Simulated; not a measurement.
Functionals compared on O on the 1x1 (111) surface of fcc Pt, one in a 2x2 cell, started at the site 'hollow Pt-Pt-Pt over Pt at depth 4.6 Å', in the program (plane waves, PAW). The structure was relaxed with PBE; the other rows are single points on it, each with its references at the same level. Cutoff 420 eV (500 eV for r2SCAN).

Set-up: 17 atoms, 6.9 Å thick at the start under the adsorbate (thin: gaps and levels are the slab's own); mesh 6x6x1; 0.1 eV smearing; dipole correction on; 8 atoms held, the rest relaxed; start symmetry kept, larger cells not searched; no spin, no spin-orbit, no U, no dispersion correction. At the end it is bonded to 3 Pt. In PBE it is, or lies within 0.03 eV of, the lowest of the starts that converged. These notes are the PBE run's. Adsorption energies are against ½ O2(g). A negative adsorption energy means that the adsorbate is more stable on the surface than in its reference.

| functional | adsorption energy (eV) | work function of the top face (eV) | change of the work function (eV) | rough cost of the single point |
|---|---|---|---|---|
| PBE | -1.11 | 5.78 | 0.10 | – |
| RPBE | -0.82 | 5.62 | 0.10 | about 70 core-seconds (a rough figure) |
| r2SCAN | -1.32 | 5.91 | 0.16 | around 2.7 core-minutes (rough) |

The program is an electronic-structure code.
